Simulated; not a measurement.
**Short convergence ladders for CaB6 (Pm-3m, 7 atoms in the cell)**

```
CaB6
1.0
    4.17075     0.00000     0.00000
    0.00000     4.17075     0.00000
    0.00000     0.00000     4.17075
Ca B
1 6
Direct
  0.00000   0.00000   0.00000
  0.79800   0.50000   0.50000
  0.50000   0.20200   0.50000
  0.50000   0.79800   0.50000
  0.20200   0.50000   0.50000
  0.50000   0.50000   0.79800
  0.50000   0.50000   0.20200
```

Base method: PBE (plane waves, PAW).

Base settings: basis.ecutwfc = 420 eV; kpoints.mp_grid.grid = 6 6 6; hamiltonian.xc = pbe; hamiltonian.pseudopotentials = {kind: paw} (the program's default PAW files); scf.occupations.method = fermi_dirac; scf.occupations.width = 0.05 eV.

The count of work is k-points × plane waves × bands × iterations; it is no time. Core times come from one kind of shared machine, to one figure; runs under 30 s give none.

**Zone-centre phonons against the cutoff**

In this ladder: phonons.method = dfpt.

The mesh stays at the base's, so the ladder's end is converged at best in this setting alone.

Frequencies are those of the unrelaxed cell, without the LO-TO term of polar crystals.

Only quantities that move along the ladder and can be compared are tabulated.

| basis.ecutwfc | highest zone-centre frequency (cm⁻¹) | lowest optical frequency (cm⁻¹) | core time / last (rough) |
|---|---|---|---|
| 210 eV | 1336.4 | 36.6 | – |
| 250 eV | 1274.7 | 99.4 | – |
| 295 eV | 1222.1 | 119.6 | – |
| 355 eV | 1219.0 | 112.6 | 0.4 |
| 420 eV | 1223.6 | 112.8 | 0.5 |
| 505 eV | 1223.8 | 112.7 | 0.6 |
| 630 eV | 1223.7 | 112.7 | 1 |

Coarsest basis.ecutwfc that holds the highest zone-centre frequency within 10 cm⁻¹ of the last step, with all finer ones: 295 eV; the step before is off by 51 cm⁻¹.

Coarsest basis.ecutwfc that holds the lowest optical frequency within 1 cm⁻¹ of the last step, with all finer ones: 355 eV, at about 0.4 of the last step's time; the step before is off by 6.9 cm⁻¹.

**The force threshold of a relaxation**

On CaB6 (P4mm, 7 atoms in the cell): one atom moved by 0.15 angstrom.

In this ladder: relax = atoms.

The mesh stays at the base's, so the ladder's end is converged at best in this setting alone.

Only quantities that move along the ladder and can be compared are tabulated.

```csv
relax.f_tol,free energy less the last step's (meV/atom),largest force left (eV/Å),relaxation steps
0.2 eV/Å,1.92,0.1829,2
0.1 eV/Å,0.03,0.0281,2
0.05 eV/Å,0.03,0.0281,2
0.03 eV/Å,0.03,0.0282,3
0.02 eV/Å,0.00,0.0125,3
0.01 eV/Å,0.00,0.0075,4
0.005 eV/Å,0.00,0.0001,5
0.002 eV/Å,0.00,0.0001,5
0.001 eV/Å,0.00,0.0001,6
```

Coarsest relax.f_tol that holds the free energy within 0.05 meV/atom of the last step, with all finer ones: 0.1 eV/Å; the step before is off by 1.9 meV/atom.

Coarsest relax.f_tol that holds the largest force left within 0.01 eV/Å of the last step, with all finer ones: 0.01 eV/Å; the step before is off by 0.012 eV/Å.

**The size of a vacancy's supercell**

On CaB6 (Pm-3m, 14 atoms in the cell), and larger cells.

Steps: 2 x 1 x 1 supercell, one B atom taken out, nothing relaxed; 2 x 2 x 1 supercell, one B atom taken out, nothing relaxed; and so on, with the mesh thinned in proportion.

Only quantities that move along the ladder and can be compared are tabulated.

| atoms | energy of the cell with the vacancy less the whole one (holds the removed atom on the program's zero: only its change counts) (eV) | count of work / last |
|---|---|---|
| 14 | 159.861 | 0.091 |
| 28 | 160.497 | 0.22 |
| 56 | 160.624 | 0.30 |
| 84 | 160.689 | 1.0 |

Smallest size that holds the energy of the cell with the vacancy less the whole one (holds the removed atom on the program's zero: only its change counts) within 0.1 eV: not settled: the last two steps still differ by 0.064 eV, over half the tolerance, so the ladder does not show it.

On the base run: the starting cell has typed, rounded lattice constants, without a prior relaxation at this level. Its lattice was rescaled by up to half a per cent.

Left out of this page: 1 run of the series outside the window shown, repeating another row's setting, or not comparable.

Keys are those of the program.
